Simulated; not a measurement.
AlZnInO4 (space group R3m, No. 160; a hypothetical phase, not in the database extracts checked)

```xyz
7
Lattice="1.6462 0.9504 8.6407 -1.6462 0.9504 8.6407 0.0000 -1.9008 8.6407" Properties=species:S:1:pos:R:3 pbc="T T T"
In     0.0000     0.0000    25.8051
Al     0.0000     0.0000     5.5181
Zn     0.0000     0.0000    20.2626
O      0.0000     0.0000     3.6178
O      0.0000     0.0000    22.8006
O      0.0000     0.0000     7.4129
O      0.0000     0.0000    18.2713
```

All numbers come from PBE, spin-orbit coupling left out. Settings: 12×12×12 k-points, 0.05 eV Fermi–Dirac smearing.

```yaml
volume_per_atom: 11.59 Å³
density: 5.55 g/cm³
band_gap: 1.76 eV, indirect, T → Γ
electron_mass: 0.25 mₑ
Lowest conduction-band minima above the VBM: Γ 1.76 eV
total_energy: -1675.470 eV/atom (σ→0; compares only within this code and set-up)
```

Masses are band curvatures over ±0.01 Å⁻¹ around the edge. Whether these cells are dynamically stable was not tested.
